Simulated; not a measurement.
A 65-atom cell of Cu interstitial in zinc-blende BP, charge +1, off equilibrium (a step of a relaxation). Computed with PBE, PAW (plane waves to 420 eV). 2×2×2 shifted k-points, no spin polarisation. The relaxation began from host sites, with small random moves. Other starts of this defect can end lower.

```
65
Lattice="9.097 0.000 0.000 0.000 0.000 -9.097 0.000 9.097 0.000" Properties=species:S:1:pos:R:3 pbc="T T T"
B     -0.005     0.002     0.000
B      0.002     2.282    -2.298
B      2.266     2.302     0.025
B      2.207    -0.064    -2.304
P      1.157     3.423    -1.141
P      1.131     1.146    -3.435
P      3.313     1.062    -1.194
P      3.417     3.419    -3.405
B      0.008     4.569    -0.012
B     -0.009     6.821    -2.292
B      2.269     6.829    -0.011
B      2.264     4.535    -2.258
P      1.111     7.946    -1.139
P      1.127     5.689    -3.417
P      3.396     5.696    -1.153
P      3.419     7.950    -3.429
B      0.011    -0.009    -4.542
B     -0.021     2.277    -6.816
B      2.285     2.263    -4.563
B      2.252    -0.014    -6.841
P      1.103     3.395    -5.670
P      1.134     1.143    -7.956
P      3.404     1.135    -5.676
P      3.302     3.460    -7.896
B      0.003     4.566    -4.555
B     -0.001     6.811    -6.803
B      2.264     6.829    -4.551
B      2.208     4.596    -6.772
P      1.137     7.956    -5.689
P      1.127     5.712    -7.964
P      3.424     5.706    -5.670
P      3.411     7.976    -7.959
B      4.538     0.018    -0.002
B      4.561     2.279    -2.300
B      6.822     2.312     0.010
B      6.829     0.001    -2.257
P      5.797     3.463    -1.196
P      5.684     1.139    -3.421
P      7.965     1.139    -1.142
P      7.976     3.405    -3.440
B      4.556     4.557     0.015
B      4.537     6.824    -2.266
B      6.806     6.818     0.016
B      6.874     4.609    -2.318
P      5.677     7.970    -1.140
P      5.678     5.703    -3.411
P      7.967     5.712    -1.126
P      7.953     7.960    -3.413
B      4.548     0.007    -4.552
B      4.557     2.299    -6.834
B      6.807     2.279    -4.559
B      6.867    -0.070    -6.749
P      5.688     3.425    -5.687
P      5.782     1.067    -7.875
P      7.975     1.131    -5.654
P      7.948     3.426    -7.962
B      4.528     4.554    -4.518
B      4.557     6.822    -6.826
B      6.832     6.820    -4.551
B      6.837     4.530    -6.804
P      5.687     7.950    -5.668
P      5.680     5.693    -7.965
P      7.959     5.677    -5.687
P      7.981     7.938    -7.960
Cu     4.559     2.273     0.053
```

Which atoms (counted from 1) feel the largest forces, and how much energy is released by the end of this relaxation?


| atom | Fx | Fy | Fz | size (eV/Å) |
|---|---|---|---|---|
| P24 | -0.34 | 1.59 | 1.10 | 1.96 |
| P37 | -0.19 | 1.00 | -0.90 | 1.35 |
| B35 | 1.09 | -0.79 | -0.11 | 1.35 |
| B50 | -0.25 | -0.45 | 1.12 | 1.23 |
| P54 | 0.58 | -0.72 | 0.65 | 1.14 |
| B3 | -0.87 | -0.55 | -0.48 | 1.13 |
Relaxation lowers the energy by 0.42 eV.
